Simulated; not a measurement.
# ZnS (P3m1, No. 156, 28 atoms in the cell; start mp-556815; a measured phase of this formula has another space group)

These are PBEsol (PAW) values and carry that method's errors.

Settings: plane-wave cutoff 520 eV, 12×12×1 k mesh (along the axes of the cell as run), Fermi–Dirac smearing 0.01 eV, scalar-relativistic PAW data made under PBE.

Cell (relaxed at this level):

```cif
data_S14Zn14
_chemical_formula_sum 'Zn14 S14'
_space_group_name_H-M_alt 'P 1'
_space_group_IT_number 1
_cell_length_a 3.78501
_cell_length_b 3.78501
_cell_length_c 43.35869
_cell_angle_alpha 90.000
_cell_angle_beta 90.000
_cell_angle_gamma 120.000
loop_
_space_group_symop_operation_xyz
  'x, y, z'
loop_
_atom_site_label
_atom_site_type_symbol
_atom_site_fract_x
_atom_site_fract_y
_atom_site_fract_z
_atom_site_occupancy
Zn1 Zn 0.00000 0.00000 0.14294 1
Zn2 Zn 0.33333 0.66667 0.21428 1
Zn3 Zn 0.66667 0.33333 0.07159 1
Zn4 Zn 0.00000 0.00000 0.78574 1
Zn5 Zn 0.33333 0.66667 0.71421 1
Zn6 Zn 0.00000 0.00000 0.64265 1
Zn7 Zn 0.33333 0.66667 0.35720 1
Zn8 Zn 0.33333 0.66667 0.00026 1
Zn9 Zn 0.00000 0.00000 0.42852 1
Zn10 Zn 0.00000 0.00000 0.92882 1
Zn11 Zn 0.66667 0.33333 0.28573 1
Zn12 Zn 0.66667 0.33333 0.49987 1
Zn13 Zn 0.33333 0.66667 0.57121 1
Zn14 Zn 0.33333 0.66667 0.85728 1
S1 S 0.33333 0.66667 0.76777 1
S2 S 0.00000 0.00000 0.98239 1
S3 S 0.00000 0.00000 0.19643 1
S4 S 0.66667 0.33333 0.33933 1
S5 S 0.00000 0.00000 0.69624 1
S6 S 0.33333 0.66667 0.41067 1
S7 S 0.33333 0.66667 0.91085 1
S8 S 0.33333 0.66667 0.26777 1
S9 S 0.66667 0.33333 0.55337 1
S10 S 0.00000 0.00000 0.83931 1
S11 S 0.33333 0.66667 0.05374 1
S12 S 0.00000 0.00000 0.48202 1
S13 S 0.33333 0.66667 0.62470 1
S14 S 0.66667 0.33333 0.12508 1
```

For ZnS (P3m1, No. 156, 28 atoms in the cell; start mp-556815; a measured phase of this formula has another space group), the band gap is 2.11 eV (on the SCF k mesh).

Note: the relaxation could not lower the start's symmetry, so the cell can be a saddle point above a distorted one.

Computed values are for the static lattice.

A start named mp-… is a Materials Project structure, which need not be a measured phase.
